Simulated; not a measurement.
**TiNi, thickness series**

The parent structure is TiNi in the CsCl type structure (space group Pm-3m, No. 221; non-magnetic; a cell from a computed database, its experimental status unchecked).

```
CELL_PARAMETERS angstrom
      2.97051     0.00000     0.00000
      0.00000     2.97051     0.00000
      0.00000     0.00000     2.97051
ATOMIC_POSITIONS crystal
  Ti 0.50000 0.50000 0.50000
  Ni 0.00000 0.00000 0.00000
```

Cartesian axes are those of the cell as printed.

Free-standing slabs (2 atom(s) a layer) normal to [110] with 15 Å of vacuum; in-plane cell held at bulk.

All numbers come from an electronic-structure code, PBEsol, PAW, cutoff 420 eV, without spin-orbit coupling.

Notes on the quantities. excess energy per area of both faces: slab less bulk energy over the cell's area: twice a surface energy; uncertain by up to 0.2 J/m²; layer's space group: with vacuum.

```csv
change,excess energy per area of both faces,shortest interatomic distance,layer's space group,thickness between the outermost nuclei
base,–,2.573 Å,–,–
1 layer,–,2.573 Å,Pmmm (No. 47),–
2 layers,3.69 J/m²,2.377 Å,Pmma (No. 51),2.23 Å
3 layers,3.9 J/m²,2.396 Å,Pmmm (No. 47),4.26 Å
4 layers,3.7 J/m²,2.426 Å,Pmma (No. 51),6.62 Å
5 layers,3.8 J/m²,2.424 Å,Pmmm (No. 47),8.59 Å
6 layers,3.7 J/m²,2.418 Å,Pmma (No. 51),10.91 Å
7 layers,3.7 J/m²,2.439 Å,Pmmm (No. 47),12.92 Å
```

The excess energy carries the mismatch between the slab's and the bulk's meshes. No phonon test of stability was made. Starting moments died away, wholly or in part, for the base; another magnetic solution may exist. All final runs are without spin polarisation. TiNi has a high density of states at the Fermi level and may be magnetic at this level.
